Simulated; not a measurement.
We consider Co3InN (Pm-3m, No. 221; start mp-1068786), described by PBEsol (PAW).

Settings: plane-wave cutoff 520 eV, 14×14×14 k mesh, Fermi–Dirac smearing 0.05 eV, spin-polarised start, scalar-relativistic PAW data made under PBE.

Cell (relaxed with PBEsol):

```cif
data_Co3InN
_chemical_formula_sum 'In1 Co3 N1'
_space_group_name_H-M_alt 'Pm-3m'
_space_group_IT_number 221
_space_group_name_Hall '-P 4 2 3'
_cell_length_a 3.79119
_cell_length_b 3.79119
_cell_length_c 3.79119
_cell_angle_alpha 90.000
_cell_angle_beta 90.000
_cell_angle_gamma 90.000
loop_
_atom_site_label
_atom_site_type_symbol
_atom_site_symmetry_multiplicity
_atom_site_Wyckoff_symbol
_atom_site_fract_x
_atom_site_fract_y
_atom_site_fract_z
_atom_site_occupancy
In1 In 1 a 0.00000 0.00000 0.00000 1
Co1 Co 3 c 0.00000 0.50000 0.50000 1
N1 N 1 b 0.50000 0.50000 0.50000 1
```

**Question.** Give the computed magnetic moment (largest site, within a sphere).

**Answer.** 
- magnetic moment (largest site, within a sphere) = 0.82 μB

The run finds no gap.

Note: the magnetic order was assumed to be ferromagnetic (all Co moments parallel), not searched for or taken from measurement.

Moments are spin moments.

Spin–orbit coupling is not included.

Computed values are for the static lattice.

Cost on a shared machine: roughly 80 core-seconds.

A start named mp-… is a Materials Project structure, which can be a computed phase never made.

The program is a code for electronic structure.
